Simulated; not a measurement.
Base system: BaZrO3 in the cubic perovskite structure (space group Pm-3m, No. 221; a = 4.2272 Å). Axes: x, y, z lie along the cube axes.

Level of theory: PBE, scalar-relativistic without spin-orbit coupling.

For the base:

The band gap comes out as 3.18 eV and the pressure is 0.01 GPa.

It is then changed as follows: biaxial strain +1.50 %, plane normal [111], relaxed out of plane (Cartesian); in-plane vectors clamped, the third vector and the atoms free.

Question: What happens to the band gap?

Answer: The band gap drops by 0.19 eV (3.18 eV → 2.99 eV).

Question: What does the calculation give for the pressure after the change?

Answer: The pressure (mean of the normal stresses, compression positive) falls by 2.773 GPa to -2.77 GPa.

Question: Predict the new out-of-plane strain.

Answer: The out-of-plane strain is -1.03 %.

No phonon test of stability was made.
